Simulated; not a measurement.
## Li2FeS2 (space group P-3m1, No. 164; ferromagnetic; a cell from a computed database, its experimental status unchecked)

```yaml
crystal:
  lattice:
    - [3.73258, 0.00000, 0.00000]
    - [-1.86629, 3.23251, 0.00000]
    - [0.00000, 0.00000, 6.03809]
  atoms:
    - { symbol: Li, position: [0.33333, 0.66667, 0.36284] }
    - { symbol: Li, position: [0.66667, 0.33333, 0.63716] }
    - { symbol: Fe, position: [0.00000, 0.00000, 0.00000] }
    - { symbol: S, position: [0.33333, 0.66667, 0.77803] }
    - { symbol: S, position: [0.66667, 0.33333, 0.22197] }
```

Method: PBEsol, PAW, 420 eV (no spin-orbit coupling). k-mesh 14×14×8 (Γ-centred); smearing 0.05 eV (Fermi–Dirac).

- Volume per atom = 14.57 Å³
- Density = 3.05 g/cm³
- Band gap = zero
- Magnetic state = ferromagnetic
- Total energy = -1325.698 eV/atom (σ→0; compares only within this code and set-up)

The magnetic state is the one reached from the starting moments; the real material's order can differ, and small cells can't hold many antiferromagnetic ones. Whether these cells are dynamically stable was not tested.
